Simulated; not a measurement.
The parent structure is Bi2Te3 in the Bi2Te3 type structure (space group R-3m, No. 166).

```yaml
crystal:
  lattice:
    - [2.15758, 1.24568, 9.87305]
    - [-2.15758, 1.24568, 9.87305]
    - [0.00000, -2.49136, 9.87305]
  atoms:
    - { symbol: Bi, position: [0.40072, 0.40072, 0.40072] }
    - { symbol: Bi, position: [0.59928, 0.59928, 0.59928] }
    - { symbol: Te, position: [0.00000, 0.00000, 0.00000] }
    - { symbol: Te, position: [0.20740, 0.20740, 0.20740] }
    - { symbol: Te, position: [0.79260, 0.79260, 0.79260] }
```

Level of theory: PBEsol-D3(BJ), no spin-orbit coupling.

One change was made to it. Results:

The band gap changes from 0.18 eV to zero; the lattice parameter a shrinks by 0.261 Å (4.315 Å → 4.054 Å).

Q: What was done to the base?
(A) pressure 3 GPa
(B) pressure 0.7 GPa
(C) pressure −1 GPa
(D) pressure 10 GPa

A: D, pressure 10 GPa. For comparison, the band gap in the other runs: pressure 0.7 GPa gives 0.18 eV; pressure 3 GPa gives 0.18 eV; pressure −1 GPa gives 0.18 eV.

A case with no gap was solved on a k-mesh chosen for an insulator, which is coarse for it. Spin-orbit coupling, missing from these runs, inverts the band edges of Bi2Te3 at Γ, so the gaps and their closing hold only for the scalar-relativistic level. Load acts through the strain it causes; cell and atoms are relaxed under it. No phonon test of stability was made. Competing high-pressure phases were not computed. All final runs are without spin polarisation. Bi2Te3 is a narrow-gap semiconductor at ambient pressure; the pressure at which the computed gap closes also depends on the functional.
